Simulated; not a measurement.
Start of a relaxation of (ZnSe)11/(ZnTe)1 zinc blende (111) superlattice on ZnTe:

```
CELL_PARAMETERS angstrom
      4.36992     0.00000     0.00000
     -2.18496     3.78446     0.00000
      0.00000     0.00000    38.06586
ATOMIC_POSITIONS crystal
  Zn 0.00000 0.00000 0.00000
  Se 0.00000 0.00000 0.06179
  Zn 0.33333 0.66667 0.08239
  Se 0.33333 0.66667 0.14418
  Zn 0.66667 0.33333 0.16478
  Se 0.66667 0.33333 0.22657
  Zn 0.00000 0.00000 0.24716
  Se 0.00000 0.00000 0.30895
  Zn 0.33333 0.66667 0.32955
  Se 0.33333 0.66667 0.39134
  Zn 0.66667 0.33333 0.41194
  Se 0.66667 0.33333 0.47373
  Zn 0.00000 0.00000 0.49433
  Se 0.00000 0.00000 0.55612
  Zn 0.33333 0.66667 0.57672
  Se 0.33333 0.66667 0.63851
  Zn 0.66667 0.33333 0.65910
  Se 0.66667 0.33333 0.72089
  Zn 0.00000 0.00000 0.74149
  Se 0.00000 0.00000 0.80328
  Zn 0.33333 0.66667 0.82388
  Se 0.33333 0.66667 0.88567
  Zn 0.66667 0.33333 0.90627
  Te 0.66667 0.33333 0.97657
```

The numbers are results of PBE (plane waves to 420 eV, PAW), not measurements. No spin–orbit coupling. Its k-point mesh 6×6×1, Fermi–Dirac width 0.01 eV.

Held fixed: cell quantities a, b, angles; free forces relaxed under 0.02 eV/Å.

### Question
What does it relax into, and how much energy is released?

### Answer
The energy falls by 0.434 eV, and the end has space group P3m1, which the start had and the run cannot lower.

```
CELL_PARAMETERS angstrom
      4.36992     0.00000     0.00000
     -2.18496     3.78446     0.00000
      0.00000     0.00000    38.45976
ATOMIC_POSITIONS crystal
  Zn 0.00000 0.00000 0.99832
  Se 0.00000 0.00000 0.06257
  Zn 0.33333 0.66667 0.08085
  Se 0.33333 0.66667 0.14515
  Zn 0.66667 0.33333 0.16334
  Se 0.66667 0.33333 0.22764
  Zn 0.00000 0.00000 0.24582
  Se 0.00000 0.00000 0.31013
  Zn 0.33333 0.66667 0.32831
  Se 0.33333 0.66667 0.39262
  Zn 0.66667 0.33333 0.41080
  Se 0.66667 0.33333 0.47511
  Zn 0.00000 0.00000 0.49329
  Se 0.00000 0.00000 0.55760
  Zn 0.33333 0.66667 0.57577
  Se 0.33333 0.66667 0.64009
  Zn 0.66667 0.33333 0.65825
  Se 0.66667 0.33333 0.72257
  Zn 0.00000 0.00000 0.74072
  Se 0.00000 0.00000 0.80504
  Zn 0.33333 0.66667 0.82317
  Se 0.33333 0.66667 0.88750
  Zn 0.66667 0.33333 0.90568
  Te 0.66667 0.33333 0.97484
```
